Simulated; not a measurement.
Subject: the energy change from cell B to cell A (2 N taken out, 2 H + O put in, in a slab cell with nine atoms a plane). Reaction: cell B + H2O (gas) → cell A + N2 (gas). The sign is products less reactants. In both cells the top face is bare, unreconstructed diamond (111) with nine dangling bonds; the real clean face takes a 2×1 reconstruction, which this 3×3 cell cannot hold.

Cell A: a slab of C (diamond, Fd-3m) cut along (111), 66 atoms, hexagonal cell of 7.55 Å (49.3 Å²), symmetry P1 within 0.02 Å, 8.7 Å thick under 15 Å of vacuum, in-plane vectors held at the crystal's; planes from bottom to top: H9 | C9 × 4 | C18 | H | HO, its two faces unlike (dipole correction applied); added, foreign or displaced atoms, above the top plane and below the bottom plane: nine times H bound to 1 C at 1.11 Å; H2O with no bond to the solid, its nearest contact H···C 2.25 Å; spin state with PBE: moments up on 7 and down on 2 atoms, net moment 5.0 μB a cell, k-point mesh 4×4×1.
```xyz
66
Lattice="7.5453 0.0000 0.0000 3.7727 6.5344 0.0000 0.0000 0.0000 24.1106" Properties=species:S:1:pos:R:3 pbc="T T T"
C      0.0244    -0.0014     9.0968
C      2.5404    -0.0013     9.1008
C      5.0543    -0.0016     9.1015
C      1.2824     2.1775     9.1011
C      3.7974     2.1767     9.1035
C      6.3125     2.1773     9.1013
C      2.5393     4.3545     9.1013
C      5.0554     4.3545     9.1009
C      7.5702     4.3550     9.1019
C      1.2821     0.7247     9.5816
C      3.7974     0.7246     9.5873
C      6.3122     0.7248     9.5825
C      2.5398     2.9029     9.5873
C      5.0551     2.9028     9.5868
C      7.5701     2.9037     9.5864
C      3.7973     5.0808     9.5819
C      6.3131     5.0809     9.5858
C      8.8270     5.0806     9.5868
C      1.2811     0.7244    11.1409
C      3.7972     0.7253    11.1487
C      6.3132     0.7242    11.1421
C      2.5403     2.9022    11.1489
C      5.0547     2.9025    11.1480
C      7.5702     2.9030    11.1471
C      3.7973     5.0819    11.1415
C      6.3125     5.0813    11.1463
C      8.8276     5.0810    11.1479
C      7.5698     1.4491    11.6322
C      2.5387     1.4500    11.6368
C      5.0555     1.4507    11.6383
C      8.8274     3.6291    11.6406
C      3.7984     3.6293    11.6364
C      6.3126     3.6298    11.6391
C     10.0865     5.8078    11.6329
C      5.0533     5.8078    11.6312
C      7.5700     5.8067    11.6403
C      7.5694     1.4502    13.2762
C      2.5396     1.4508    13.2852
C      5.0535     1.4512    13.2881
C      8.8272     3.6286    13.2888
C      3.7964     3.6268    13.2860
C      6.3128     3.6288    13.2797
C     10.0851     5.8073    13.2772
C      5.0537     5.8083    13.2738
C      7.5698     5.8068    13.2876
C      0.0241    -0.0011    13.6284
C      2.5368    -0.0003    13.6324
C      5.0569     0.0000    13.6341
C      1.2815     2.1735    13.6332
C      3.7957     2.1760    13.6102
C      6.3122     2.1738    13.6330
C      2.5416     4.3563    13.6338
C      5.0518     4.3571    13.6319
C      7.5693     4.3543    13.6191
H      0.0236    -0.0016     7.9879
H      2.5439    -0.0026     7.9921
H      5.0514    -0.0033     7.9928
H      1.2827     2.1815     7.9925
H      3.7970     2.1765     7.9953
H      6.3126     2.1804     7.9926
H      2.5360     4.3527     7.9927
H      5.0581     4.3527     7.9924
H      7.5706     4.3550     7.9934
O      4.8024     3.1368    16.4573
H      5.7091     2.8781    16.6876
H      4.9202     3.8736    15.8276
```

Cell B: a slab of C (diamond, Fd-3m) cut along (111), 65 atoms, hexagonal cell of 7.55 Å (49.3 Å²), symmetry P1 within 0.02 Å, 8.6 Å thick under 15 Å of vacuum, in-plane vectors held at the crystal's; planes from bottom to top: H9 | C9 × 4 | C18 | N2, its two faces unlike (dipole correction applied); added, foreign or displaced atoms, above the top plane and below the bottom plane: nine times H bound to 1 C at 1.11 Å; N2 with no bond to the solid, its nearest contact N···C 2.86 Å; spin state with PBE: moments up on 8 and down on 1 atoms, net moment 7.0 μB a cell, k-point mesh 4×4×1.
```
C54H9N2
1.0
    7.54530     0.00000     0.00000
    3.77265     6.53443     0.00000
    0.00000     0.00000    24.11062
C H N
54 9 2
Direct
  0.99860   0.99508   0.37718
  0.33199   0.99500   0.37730
  0.66532   0.99499   0.37729
  0.99851   0.32846   0.37729
  0.33200   0.32842   0.37722
  0.66532   0.32848   0.37731
  0.99853   0.66176   0.37727
  0.33202   0.66178   0.37731
  0.66527   0.66175   0.37745
  0.10967   0.10617   0.39730
  0.44311   0.10612   0.39730
  0.77644   0.10616   0.39730
  0.10969   0.43952   0.39728
  0.44314   0.43959   0.39734
  0.77634   0.43960   0.39751
  0.10968   0.77289   0.39729
  0.44312   0.77284   0.39751
  0.77638   0.77282   0.39748
  0.10967   0.10618   0.46200
  0.44300   0.10634   0.46203
  0.77641   0.10616   0.46201
  0.10994   0.43937   0.46200
  0.44298   0.43946   0.46210
  0.77647   0.43949   0.46232
  0.10970   0.77283   0.46199
  0.44298   0.77296   0.46232
  0.77646   0.77283   0.46227
  0.88758   0.21709   0.48243
  0.22090   0.21729   0.48229
  0.55410   0.21731   0.48232
  0.88785   0.55044   0.48257
  0.22087   0.55046   0.48228
  0.55408   0.55073   0.48262
  0.88760   0.88403   0.48241
  0.22055   0.88408   0.48241
  0.55410   0.88417   0.48259
  0.88753   0.21716   0.55072
  0.22092   0.21715   0.55066
  0.55410   0.21722   0.55068
  0.88760   0.55049   0.55109
  0.22091   0.55039   0.55062
  0.55421   0.55065   0.55144
  0.88758   0.88386   0.55071
  0.22080   0.88380   0.55062
  0.55432   0.88373   0.55113
  0.99867   0.99493   0.56532
  0.33178   0.99527   0.56533
  0.66520   0.99532   0.56538
  0.99904   0.32805   0.56536
  0.33195   0.32828   0.56523
  0.66513   0.32801   0.56542
  0.99907   0.66147   0.56534
  0.33166   0.66133   0.56527
  0.66561   0.66151   0.56445
  0.99856   0.99511   0.33118
  0.33226   0.99439   0.33131
  0.66563   0.99448   0.33130
  0.99784   0.32872   0.33130
  0.33216   0.32846   0.33123
  0.66557   0.32877   0.33133
  0.99797   0.66210   0.33128
  0.33234   0.66202   0.33133
  0.66523   0.66172   0.33149
  0.47055   0.65706   0.68959
  0.61546   0.65591   0.68197
```

Reference: an isolated N2 molecule (singlet) in a box of 11 × 11 × 13 Å.

Reference: an isolated H2O molecule (singlet) in a box of 11 × 13 × 13 Å.

All numbers come from an electronic-structure code, plane waves with PAW, the program's default PAW set, cutoff 420 eV, 500 eV for r2SCAN. The structures are at rest with PBE+D3(BJ), within the held lattices; other levels are single points on them. HSE06 runs on coarser k-point meshes, mended by the PBE difference between the two meshes. Neutral cells; Fermi-Dirac smearing of at most 0.05 eV in the solids, energies taken to zero width. The lattices are those relaxed with PBE+D3(BJ), so at other levels the solids can be strained, which adds to the spread. Larger cells are relaxed from a start prepared with the learned potential CHGNet, on a coarser mesh till forces fall under 0.03 eV/Å, which some starts already meet. A dispersion term (D3(BJ), or D4 for r2SCAN) was computed beside these levels and is taken off wherever the name lacks it. The PAW files were made for PBE and serve at the other functionals too. Space groups of crystals are read within 0.01 Å. Nuclei at rest; no vibrational terms. No structure search was made; lower ones may exist. No search over spin orders was made beyond those shown. No correction for cell size.

Task: Give the value at the level r2SCAN+D4.

Result: 0.08 eV, for cell B + H2O (gas) → cell A + N2 (gas). The two cells are in different spin orders (with PBE, net 5.0 μB in A and 7.0 μB in B), so the value includes that change of order and does not by itself say which molecule binds more strongly.

Task: How does the value move with the functional?

Result: 
```json
[
 {"Level": "PBE", "value (eV)": "0.00", "less r2SCAN+D4": "-0.08"},
 {"Level": "PBE+D3(BJ)", "value (eV)": "0.03", "less r2SCAN+D4": "-0.05"},
 {"Level": "r2SCAN", "value (eV)": "0.07", "less r2SCAN+D4": "-0.01"},
 {"Level": "HSE06", "value (eV)": "0.06", "less r2SCAN+D4": "-0.02"}
]
```

The levels shown span 0.08 eV, from PBE (0.00) to r2SCAN+D4 (0.08).
